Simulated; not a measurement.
This concerns the formation energy of PbS (rock salt, Fm-3m) from the elements. Reaction: S (Fddd) + Pb (fcc) → PbS (rock salt). The sign is products less reactants. The value is per atom of the solid.

PbS (rock salt, Fm-3m), 2 atoms in the cell, k-point mesh 10×10×10 on the run's own vectors.
```
CELL_PARAMETERS angstrom
      0.00000     2.96798     2.96798
      2.96798     0.00000     2.96798
      2.96798     2.96798     0.00000
ATOMIC_POSITIONS crystal
  Pb 0.00000 0.00000 0.00000
  S  0.50000 0.50000 0.50000
```

S (Fddd), 32 atoms in the cell, k-point mesh 4×4×4 on the run's own vectors. Conventional cell: a = 10.325 Å, b = 12.697 Å, c = 24.379 Å, α = β = γ = 90.00°.

Pb (fcc, Fm-3m), 1 atom in the cell, k-point mesh 20×20×20 on the run's own vectors. Conventional cell: a = b = c = 4.9593 Å, α = β = γ = 90.00°.

Computed with an electronic-structure code (plane waves, PAW), its PAW set soft_1, cutoff 500 eV. The structures are at rest with PBE+D3(BJ); other levels are single points on them. Neutral cells; Fermi-Dirac smearing of at most 0.10 eV in the solids, energies taken to zero width. The lattices are those relaxed with PBE+D3(BJ), so at other levels the solids can be strained. Larger cells are relaxed from a start prepared with the learned potential CHGNet, on a coarser mesh till forces fall under 0.03 eV/Å, which some starts already meet. A dispersion term (D3(BJ), or D4 for r2SCAN) was computed beside these levels and is taken off wherever the name lacks it. No zero-point or thermal terms. The structures are the rest points that the relaxations reached, not proven lowest. The runs are scalar-relativistic, without spin-orbit coupling.

**Question.** What is the computed value (r2SCAN)?

**Answer.** -0.67 eV/atom, for S (Fddd) + Pb (fcc) → PbS (rock salt).

The program is a code for electronic structure.
